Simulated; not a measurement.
Band offsets of GaP less Si at a (110) junction, both in the zinc blende type on the lattice of Si strained by -1 %, plain interfaces, from a 7/7 superlattice relaxed at PBE. Every level ran on that geometry; hybrids on coarser meshes.

Methods: PBE (plane waves to 420 eV, PAW); r2SCAN (plane waves to 500 eV, PAW); HSE06 (plane waves to 420 eV, PAW); HSE06 with spin-orbit coupling (plane waves to 420 eV, PAW). Geometries and values that name no level are of the first. Values not marked SOC have no spin–orbit coupling; PBE gaps are too small against experiment. Its k-point mesh 6×5×1, Fermi–Dirac width 0.01 eV. HSE06 ran on meshes of its own (5×4×5, 5×3×1, 5×3×4); its edges and gaps are taken over the mesh and over extra points off it, mostly where PBE has its edges.

```
level                     valence offset (eV)  conduction offset (eV)  alignment
------------------------  -------------------  ----------------------  ---------
PBE                                     -0.29                   +0.62     type I
r2SCAN                                  -0.34                   +0.63     type I
HSE06 edges, PBE line-up                    …                       …          …
HSE06                                       …                       …          –
HSE06+SOC                                   …                       …          …
```

Fill in the missing entries.


- HSE06 edges, PBE line-up, valence offset (eV): -0.38
- HSE06 edges, PBE line-up, conduction offset (eV): +0.63
- HSE06 edges, PBE line-up, alignment: type I
- HSE06, valence offset (eV): -0.38
- HSE06, conduction offset (eV): +0.64
- HSE06+SOC, valence offset (eV): -0.37
- HSE06+SOC, conduction offset (eV): +0.64
- HSE06+SOC, alignment: type I

Against the last row, PBE's valence offset differs by +0.08 eV and its conduction offset by -0.02 eV (PBE less that row).
